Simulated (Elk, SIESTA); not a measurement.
A SIESTA input for a self-consistent single point of I (P1, 4 atoms in the cell) (DFT, GGA PBE, numerical atomic orbitals DZP, PseudoDojo PBE standard norm-conserving potentials (rewritten from UPF to PSML)):

```
# files in the folder: I.psml (PseudoDojo PBE standard)
SystemName  I
SystemLabel siesta

NumberOfAtoms                4
NumberOfSpecies              1
%block ChemicalSpeciesLabel
  1 53 I
%endblock ChemicalSpeciesLabel
LatticeConstant              4.367439 Ang
%block LatticeVectors
     0.550186047   -0.835042230   -0.000000000
     0.550186047    0.835042230    0.000000000
     0.000000000    0.000000000    2.248985504
%endblock LatticeVectors
AtomicCoordinatesFormat      Ang
%block AtomicCoordinatesAndAtomicSpecies
     4.078645997   -0.069424216    8.634161456  1
     3.161411885    0.030040306    3.751630159  1
     1.674511710    0.021903858    6.086736313  1
     0.697046407    0.017480052    1.172086072  1
%endblock AtomicCoordinatesAndAtomicSpecies

XC.functional                GGA
XC.authors                   PBE
PAO.BasisSize                DZP
PAO.EnergyShift              0.01 Ry
MeshCutoff                   300 Ry
%block kgrid.MonkhorstPack
    4   0   0  0.0
    0   4   0  0.0
    0   0   2  0.0
%endblock kgrid.MonkhorstPack
OccupationFunction           FD
ElectronicTemperature        0.01 eV

MaxSCFIterations             150
SCF.Mixer.Method             Pulay
SCF.Mixer.Weight             0.1
SCF.Mixer.History            6
SCF.DM.Tolerance             1.0E-05
Diag.ParallelOverK           true
WriteForces                  true
```

Question: Give the Elk input for the same structure, mesh, smearing and functional.

Answer: This is the input that was run; spellings and numerical settings could be chosen otherwise.

```
tasks
  0

xctype
  20

tforce
  .true.

rgkmax
  8.0

gmaxvr
  18.0

lmaxapw
  10

lmaxo
  8

nxlo
  2

lorbcnd
  .true.

lradstp
  2

nrmtscf
  2.0

rmtscf
  0.93

lmaxi
  4

swidth
  0.000367493

maxscl
  100

avec
    4.5408304638   -6.8918236176    0.0000000000
    4.5408304638    6.8918236176    0.0000000000
    0.0000000000    0.0000000000   18.5614701420

atoms
  1
  'I.in'
  4
  0.8582090000  0.8391730000  0.8790360000    0.0 0.0 0.0
  0.6537130000  0.6619500000  0.3819500000    0.0 0.0 0.0
  0.3454320000  0.3514380000  0.6196850000    0.0 0.0 0.0
  0.1426460000  0.1474390000  0.1193290000    0.0 0.0 0.0

ngridk
  4 4 2
```

Basis settings and potentials, where a program has them, do not carry over. This input uses DFT, PBE, all-electron FP-LAPW, Elk's shipped species files, APW+lo basis with extra local orbitals.

The starting cell has typed, rounded lattice constants, without a prior relaxation at this level. Its lattice was rescaled by a random factor within 2.5 % of one. For this run, on top of that: atoms moved at random.
